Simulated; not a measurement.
Worked example: self-consistent single point of Cd2SeS (P3m1, 4 atoms in the cell) in the unnamed code.

Method: HSE06, default PAW files made with PBE (plane waves; the unnamed code).

```
CELL_PARAMETERS angstrom
      4.27358     0.00000     0.00000
     -2.13679     3.70103     0.00000
      0.00000     0.00000     6.96863
ATOMIC_POSITIONS crystal
  Cd 0.00000 0.00000 0.49023
  Cd 0.33333 0.66667 0.00964
  Se 0.33333 0.66667 0.62575
  S  0.00000 0.00000 0.12238
```

Reference input (self-consistent single point, DFT, HSE06, plane waves, default PAW files made with PBE): basis.ecutwfc = 420 eV; kpoints.mp_grid.grid = 5 5 3; hamiltonian.xc = hse06; hamiltonian.pseudopotentials = {kind: paw} (the program's default PAW files); scf.occupations.method = gaussian; scf.occupations.width = 0.05 eV. This run's input differs from it in these lines:

Unnamed-code input:
```diff
@@ -11,3 +11,3 @@
 basis:
-  ecutwfc: 420.0
+  ecutwfc: 250.0
 kpoints:
```

The program printed (abridged):

```
   [... inner SCF lines left out ...]
SCF 1 stopped early in 6 iterations: F = -22878.983632 eV  dr2 = 1.97e-5
Functional: x = pbe(κ = 0.804, μ = 0.2195149727645171) + 0.25 (exact − pbe) at short range (hse, ω = 0.20786987370883472 Å⁻¹), c = pbe(β = 0.06672455060314922); HSE06 as pw.x's `hse` composes it (authors' and Libxc's form: `xc: wpbeh`)
Exchange kernel: α = 0.2500, screened, ω = 0.2079 Å⁻¹, Wigner–Seitz truncation, v(0) = 1045.8928 eV·Å³, q-mesh 5×5×3, nearest image of the exchange supercell L = 20.91 Å, pair-density grid 18×18×30, without the augmentation charges, whose exchange [...]
SCF 2 stopped early in 6 iterations: F = -22888.807877 eV  dr2 = 1.45e-6
hybrid outer 1: dexx = +1.741e-2 eV, tail = 6.19e-5 eV
Exchange kernel: α = 0.2500, screened, ω = 0.2079 Å⁻¹, Wigner–Seitz truncation, v(0) = 1045.8928 eV·Å³, q-mesh 5×5×3, nearest image of the exchange supercell L = 20.91 Å, pair-density grid 18×18×30, without the augmentation charges, whose exchange [...]
SCF 3 converged in 6 iterations: F = -22888.807747 eV  dr2 = 2.19e-10
hybrid outer 2: dexx = +6.341e-7 eV, tail = 2.24e-8 eV, Δε = 3.45e-3 eV (about 8.16e-5 eV left of the loop's levels), ΔF = 6.37e-3 eV/Å (tail 7.31e-4)
hybrid SCF converged: 2 outer / 12 inner (+6 warm-up), last move |dexx| = 6.34e-7 eV, tail = 2.24e-8 eV
Stability not checked (fock_operator)
Free energy (F): -22888.807747 eV
Frozen-core exchange: fock
Internal energy: -22888.807747 eV  (E = F + TS)
E sigma→0 (E₀):  -22888.807747 eV
Fermi energy:    6.979583 eV
--- Forces (eV/Å), atoms counted from 1 ---
  atom   1  Cd     0.00000000     0.00000000     0.01158282
  atom   2  Cd    -0.00000000    -0.00000000     0.01297366
  atom   3  Se    -0.00000000     0.00000000    -0.00929353
  atom   4  S      0.00000000     0.00000000    -0.01510417
--- Stress (GPa, compression-positive) ---
       -0.543547      -0.000000       0.000000
       -0.000000      -0.543547      -0.000000
        0.000000      -0.000000      -0.569243
  P = ⅓ Tr σ = -0.5521 GPa (-5.521 kbar)
  The stress holds the Pulay correction. Without it, at fixed plane waves, as pw.x and ABINIT print it: P = -39.8649 GPa
```

The run converged, with 18 iterations in all over 3 SCF loops. Against the reference run the free energy goes up by 872 meV/atom, the pressure moves little (-0.64 to -0.55 GPa), the largest force goes from 0.030 to 0.015 eV/Å and the gap on the mesh goes from 1.670 to 1.685 eV.

The starting cell comes from a database of computed structures (which also holds hypothetical and non-ambient phases and stackings), without a prior relaxation at this level. Its lattice was rescaled by a random factor within 2.5 % of one. The unnamed code's pressure includes its estimate of the finite-basis (Pulay) stress. Without the estimate this run gives -39.86 GPa. The cutoff lies below the one recommended for these files.

Cost on one core of a shared machine: roughly 40 s.
